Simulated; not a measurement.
MgO (I4/mmm), PBEsol, rigid bands: Condition of this run: biaxial stress xx = yy = 2 GPa (compression positive) (the target of the relaxation). band gap 4.69 eV, N_c = 5.24e18 cm⁻³ and N_v = 1.84e20 cm⁻³ at 300 K, conductivity masses along y (a = (0.00, 2.10, 2.12) Å; b = (2.10, 0.00, 2.12) Å; c = (2.10, 2.10, 0.00) Å) of 0.357 mₑ (electrons) and 2.24 mₑ (holes). Take k_BT = 0.02585 eV.

Q: Find the intrinsic carrier density and the intrinsic Fermi level.

A: n_i = √(N_c N_v) exp(−E_g/2k_BT) = 3.11e19 × exp(−90.71) = 1.3e-20 cm⁻³. The level lies (k_BT/2) ln(N_v/N_c) = 46 meV from mid-gap (positive towards the conduction band). Each 0.1 eV added to the gap lowers n_i by a factor of 6.9.

Q: A film of it is 8 nm thick, with its normal along the direction named. Estimate the confinement energies in an infinite well.

A: ħ²π²/(2m t²) = 0.376 eV·nm²/(m/mₑ × t²) gives 16.5 meV for electrons and 2.62 meV for holes, so the gap would widen to about 4.71 eV. Finite barriers and nonparabolic bands lower this, and with several valleys or bands the heaviest mass along the normal sets the lowest level, not this average.

Q: What thermal injection velocity √(2k_BT/πm) limits a ballistic channel along the direction named?

A: 9.00e6 cm/s for electrons and 3.59e6 cm/s for holes, a ratio of √(m_h/m_e) = 2.50, for dilute carriers.

Rigid, parabolic bands with the computed gap; masses take one relaxation time for all states. Spin-orbit coupling is left out.
